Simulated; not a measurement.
# Effect of uniaxial strain ε_xx = +2.00 % on Mg2Ge

The parent structure is Mg$_{2}$Ge in the anti-fluorite structure (space group Fm-3m, No. 225; a = 6.421 Å). Axes: x, y, z lie along the cube axes.

The change: the cell is stretched by 2.00 % along x with no lateral relaxation, atoms relaxed at fixed cell.

Level of theory: PBE/PAW, no spin-orbit coupling. k-mesh 9×9×9 (Γ-centred); smearing 0.05 eV (Fermi–Dirac).

| quantity | base | changed | shift |
|---|---|---|---|
| volume per atom | 22.06 Å³ | 22.50 Å³ | +0.44 Å³ |
| shortest interatomic distance | 2.780 Å | 2.799 Å | +0.019 Å |
| energy relative to the base (free energy F) | 0 meV/atom | +2.9 meV/atom | +2.9 meV/atom |
| pressure (mean of the normal stresses, compression positive) | 0.00 GPa | -0.94 GPa | -0.94 GPa |
| band gap | 0.17 eV | 0.13 eV | -0.04 eV |
| gap character | – | indirect, Γ → X | – |
| smallest direct gap | 0.95 eV | 0.80 eV | -0.143 eV |
| electron mass | 0.55 mₑ along k, 0.19 mₑ across (at X) | 0.54 mₑ along k, 0.19 mₑ across (at X) | – |
| valence-band top at Γ (three highest levels, from the VBM) | 0.00, 0.00, 0.00 eV | 0.00, 0.00, -0.09 eV | – |
| valley order (the lowest conduction-band minima on the path, energy above the VBM, named in the base's zone) | X along ⟨100⟩ 0.17 eV; L along ⟨111⟩ 0.94 eV; Γ 0.95 eV | X along [010] 0.13 eV; X along [100] 0.21 eV; Γ 0.80 eV; L along [111] 0.81 eV | – |
| stress (xx, yy, zz, yz, xz, xy; compression positive) | – | (-2.05, -0.38, -0.38, 0.00, 0.00, 0.00) GPa | – |

Cost of the whole job for the changed cell (relaxation, final SCF and bands): around 18 core-seconds (rough).

Masses are band curvatures over ±0.01 Å⁻¹ around the edge. Along k means along the line from Γ to the band edge. No phonon test of stability was made. A zero or small gap of Mg2Ge can be the functional's error rather than a property of the material. Labels are those of the standard path for the cell's own space group.
